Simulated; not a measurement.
Consider TlI in the CsCl type structure (space group Pm-3m, No. 221; a = 4.286 Å; a model cell). Axes: x, y, z lie along the cube axes.

The values are results of plane-wave PAW DFT at the PBE level (unnamed code 420 eV), no SOC, not measurements.

Strains are applied to the cell and any free atomic positions relax; under biaxial strain the out-of-plane vector relaxes too.

One change was made to it. Results:

The band gap rises by 0.02 eV to 1.84 eV; the energy grows by 1.0 meV/atom.

**Question.** Which change produced these results?
A. biaxial strain −0.75 %, plane normal [110], relaxed out of plane
B. biaxial strain +1.04 %, plane normal [001], relaxed out of plane
C. isotropic strain +2.16 %

**Answer.** B, biaxial strain +1.04 %, plane normal [001], relaxed out of plane. For comparison, the band gap in the other runs: isotropic strain +2.16 % gives 2.00 eV; biaxial strain −0.75 %, plane normal [110], relaxed out of plane gives 1.79 eV.

Spin-orbit coupling, missing from the scalar runs, can matter with I and Tl. Stability against distortions was not tested.
